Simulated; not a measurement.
# NH2 on the 1x1 (10-10) surface of wurtzite ZnO (cut with top plane O + Zn), one in a 2x1 cell, started at the site 'over O at depth 0.9 Å'

Host crystal: wurtzite ZnO, with a band gap (PBE, scalar-relativistic without spin-orbit coupling).

Computed with r2SCAN, at the PBE geometry and the start's symmetry (plane waves to 500 eV, PAW).

Slab: 35 atoms, 9.4 Å thick at the start under the adsorbate (thin: gaps and levels are the slab's own); k 3x4x1, smearing 0.01 eV, dipole-corrected; single point; on the structure that PBE left under its start's symmetry; spin-polarised, ending with about 0.2 μB a cell, a value that depends on the mesh; orders that need a larger cell were not tried, no spin-orbit, no U, no dispersion correction. The slab shows no gap over 0.04 eV on its mesh. The program's check for a lower electronic state was not made. It is one chosen start, not shown to be the lowest state of the adsorbate.

```
Quantity                                                                                                                                                                                   Value
-------------------------------------------------------------------------------------------------------------------------------  ---------------------------------------------------------------
energy of the end state, in which the adsorbate broke or entered a bond of the host, against NH3(g) − ½ H2(g) at the same level                                                          3.64 eV
change of the step from the bottom to the top vacuum level, against the clean slab                                                                                                      -0.29 eV
height of the binding atom over the mean of the host atoms within 0.3 Å of the top one                                                                                                2.702 bohr
note                                                                                                                             in the relaxation the adsorbate left its starting site by 0.9 Å
```

A negative adsorption energy means that the adsorbate is more stable on the surface than in its reference.
